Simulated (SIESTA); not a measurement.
# SIESTA run on MgS (Fm-3m, 2 atoms in the cell): self-consistent single point

Method of the run: SIESTA 5.4.2 with GGA PBE, numerical atomic orbitals DZP, PseudoDojo PBE standard norm-conserving potentials (rewritten from UPF to PSML).

This input was run:

```
# files in the folder: Mg.psml S.psml (PseudoDojo PBE standard)
SystemName  MgS
SystemLabel siesta

NumberOfAtoms                2
NumberOfSpecies              2
%block ChemicalSpeciesLabel
  1 12 Mg
  2 16 S
%endblock ChemicalSpeciesLabel
LatticeConstant              1.0 Bohr
%block LatticeVectors
     0.000000000    4.949655703    4.949655703
     4.949655703    0.000000000    4.949655703
     4.949655703    4.949655703    0.000000000
%endblock LatticeVectors
AtomicCoordinatesFormat      Ang
%block AtomicCoordinatesAndAtomicSpecies
     0.000000000    0.000000000    0.000000000  1
     2.619245000    2.619245000    2.619245000  2
%endblock AtomicCoordinatesAndAtomicSpecies

XC.functional                GGA
XC.authors                   PBE
PAO.BasisSize                DZP
PAO.EnergyShift              0.01 Ry
MeshCutoff                   300 Ry
%block kgrid.MonkhorstPack
    7   0   0  0.0
    0   7   0  0.0
    0   0   7  0.0
%endblock kgrid.MonkhorstPack
OccupationFunction           FD
ElectronicTemperature        232.09 K

MaxSCFIterations             150
SCF.Mixer.Method             Pulay
SCF.Mixer.Weight             0.2
SCF.Mixer.History            6
SCF.DM.Tolerance             1.0E-04
Diag.ParallelOverK           true
WriteForces                  true
Charge.Mulliken              end
```

Output (repeated stretches shortened):

```
reinit: Reading from file input.fdf

reinit: System Name: MgS
reinit: System Label: siesta

coor:   Atomic-coordinates input format  =     Cartesian coordinates
coor:                                          (in Angstroms)

siesta: Atomic coordinates (Bohr) and species
siesta:      0.00000   0.00000   0.00000  1        1
siesta:      4.94966   4.94966   4.94966  2        2

siesta: System type = bulk

initatomlists: Number of atoms, orbitals, and projectors:      2    22    26

siesta: ******************** Simulation parameters ****************************
redata: Spin configuration                          = none
redata: Time-Reversal Symmetry                      = T
redata: Number of Atomic Species                    =        2
redata: Mesh Cutoff                                 =   300.0000 Ry
redata: Net charge of the system                    =     0.0000 |e|
redata: Min. number of SCF Iter                     =        0
redata: Max. number of SCF Iter                     =      150
redata: SCF convergence failure will abort job
redata: SCF mix quantity                            = Hamiltonian
redata: Mix DM or H after convergence               =   F
redata: Recompute H after scf cycle                 =   F
redata: Mix DM in first SCF step                    =   T
redata: No kicks to SCF
redata: DM Mixing Weight for Kicks                  =     0.5000
redata: Require Harris convergence for SCF          =   F
redata: Harris energy tolerance for SCF             =     0.000100 eV
redata: Require DM convergence for SCF              =   T
redata: DM tolerance for SCF                        =     0.000100
redata: Require EDM convergence for SCF             =   F
redata: EDM tolerance for SCF                       =     0.001000 eV
redata: Require H convergence for SCF               =   T
redata: Hamiltonian tolerance for SCF               =     0.001000 eV
redata: Require (free) Energy convergence for SCF   =   F
redata: (free) Energy tolerance for SCF             =     0.000100 eV
redata: Using DFT-D3 dispersion                     =   F
redata: Using Saved Data (generic)                  =   F
redata: Method of Calculation                       = Diagonalization
redata: Electronic Temperature                      =   232.0900 K
redata: Number of TDED substeps                     =        3
redata: Dynamics option                             = Single-point calculation
redata: Save all siesta data in one NC              =   F
redata: ***********************************************************************

%block SCF.Mixers
  Pulay
%endblock SCF.Mixers

%block SCF.Mixer.Pulay
  # Mixing method
  method pulay
  variant stable

  # Mixing options
  weight 0.2000
  weight.linear 0.2000
  history 6
%endblock SCF.Mixer.Pulay

DM_history_depth set to one: no extrapolation allowed by default for geometry relaxation
Size of DM history Fstack: 1
Total number of electrons:    16.000000
Total ionic charge:    16.000000

* ProcessorY, Blocksize:    1  23

* Orbital distribution balance (max,min):    22    22

 Kpoints in:          196 . Kpoints trimmed:          172

siesta: k-grid: Number of k-points = 172
siesta: k-points from Monkhorst-Pack grid
siesta: k-cutoff (effective) =    12.965 Ang
siesta: k-point supercell and displacements
siesta: k-grid:     7     0     0      0.000
siesta: k-grid:     0     7     0      0.000
siesta: k-grid:     0     0     7      0.000

diag: Algorithm                                     = D&C
diag: Parallel over k                               =   F
diag: Use parallel 2D distribution                  =   F
diag: Parallel block-size                           = 23
diag: Parallel distribution                         =     1 x     1
diag: Used triangular part                          = Lower
diag: Absolute tolerance                            =  0.100E-15
diag: Orthogonalization factor                      =  0.100E-05
diag: Memory factor                                 =  1.0000

superc: Internal auxiliary supercell:     7 x     7 x     7  =     343
superc: Number of atoms, orbitals, and projectors:    686   7546   8918

                        Single-point calculation

superc: Internal auxiliary supercell:     7 x     7 x     7  =     343
superc: Number of atoms, orbitals, and projectors:    686   7546   8918

outcell: Unit cell vectors (Ang):
        0.000000    2.619245    2.619245
        2.619245    0.000000    2.619245
        2.619245    2.619245    0.000000

outcell: Cell vector modules (Ang)   :    3.704172    3.704172    3.704172
outcell: Cell angles (23,13,12) (deg):     60.0000     60.0000     60.0000
outcell: Cell volume (Ang**3)        :     35.9384
new_DM -- step:     1
Initializing Density Matrix...

Attempting to read DM from file... Failed...
DM filled with atomic data:

InitMesh: MESH = 32 x 32 x 32 = 32768
InitMesh: Mesh cutoff (required, used) =   300.000   309.393 Ry

stepf: Fermi-Dirac step function

        iscf     Eharris(eV)        E_KS(eV)     FreeEng(eV)     dDmax    Ef(eV) dHmax(eV)
   scf:    1    -1916.284131    -1917.074931    -1917.074931  1.556737 -4.120381  5.235098
   scf:    2    -1917.372462    -1917.231808    -1917.231808  0.026585 -2.344897  3.853393
   scf:    3    -1917.379835    -1917.336703    -1917.336703  0.055249 -3.352085  0.780360
   scf:    4    -1917.344941    -1917.342050    -1917.342050  0.026153 -3.762034  0.045124
   scf:    5    -1917.342174    -1917.342134    -1917.342134  0.002269 -3.764981  0.004227
   scf:    6    -1917.342137    -1917.342136    -1917.342136  0.000365 -3.766219  0.000355
   scf:    7    -1917.342136    -1917.342136    -1917.342136  0.000051 -3.765792  0.000676

SCF Convergence by DM+H criterion
max |DM_out - DM_in|         :     0.0000514929
max |H_out - H_in|      (eV) :     0.0006764976
SCF cycle converged after 7 iterations

Using DM_out to compute the final energy and forces

siesta: E_KS(eV) =            -1917.3421

siesta: E_KS - E_eggbox =     -1917.3421

siesta: Atomic forces (eV/Ang):
     1    0.000000    0.000000   -0.000000
     2    0.000000    0.000000    0.000000
   Tot    0.000000    0.000000    0.000000
   Max    0.000000
   Res    0.000000    sqrt( Sum f_i^2 / 3N )
   Max    0.000000    constrained

Stress tensor Voigt[x,y,z,yz,xz,xy] (kbar):        1.47        1.47        1.47       -0.89       -0.89       -0.89
(Free)E + p*V (eV/cell)    -1917.3752
Target enthalpy (eV/cell)    -1917.3421

siesta: Program's energy decomposition (eV):
siesta: Ebs     =      -522.381983
siesta: Eions   =      2512.677815
siesta: Ena     =       306.650590
siesta: Ekin    =      1024.260235
siesta: Enl     =      -445.451685
siesta: Eso     =         0.000000
siesta: Edftu   =         0.000000
siesta: DEna    =        11.555646
siesta: DUscf   =         0.611025
siesta: DUext   =         0.000000
siesta: Ex      =      -282.546657
siesta: Ec      =       -19.743474
siesta: Exc     =      -302.290131
siesta: Eharris =     -1917.342136
siesta: Etot    =     -1917.342136
siesta: FreeEng =     -1917.342136

siesta: Stress tensor (static) (eV/Ang**3):
siesta:     0.000919   -0.000555   -0.000555
siesta:    -0.000555    0.000919   -0.000555
siesta:    -0.000555   -0.000555    0.000919

siesta: Cell volume =         35.938369 Ang**3

siesta: Pressure (static):
siesta:                Solid            Molecule  Units
siesta:          -0.00001001         -0.00001001  Ry/Bohr**3
siesta:          -0.00091880         -0.00091880  eV/Ang**3
siesta:          -1.47207347         -1.47207362  kBar

mulliken: Atomic and Orbital Populations:

Species: Mg
Atom  Qatom  Qorb
               2s      3s      3s      2py     2pz     2px     3py     3pz
               3px
   1  9.704   1.993   0.611   0.012   2.010   2.010   2.010   0.353   0.353
              0.353

Species: S
Atom  Qatom  Qorb
               3s      3s      3py     3pz     3px     3py     3pz     3px
               3Pdxy   3Pdyz   3Pdz2   3Pdxz   3Pdx2-y2
   2  6.296   1.545   0.116   1.560   1.560   1.560  -0.032  -0.032  -0.032
              0.011   0.011   0.010   0.011   0.010

mulliken: Qtot =       16.000

Mulliken Atomic Populations:
Atom #   charge [q] valence [e]  Species
     1     0.295841    9.704159  Mg
     2    -0.295841    6.295841  S
 Total     0.000000
```

The run converged in 7 iterations.

The starting cell comes from a database of computed structures (which also holds hypothetical and non-ambient phases and stackings), without a prior relaxation at this level. Its lattice was rescaled by a random factor within 2.5 % of one. Values carry the incompleteness of an atom-centred basis. The off-diagonal stresses of -0.89 kbar are a numerical artefact, since cubic symmetry makes them zero in this crystal. The pressure, of similar size, is therefore not reliable to better than about 1 kbar.
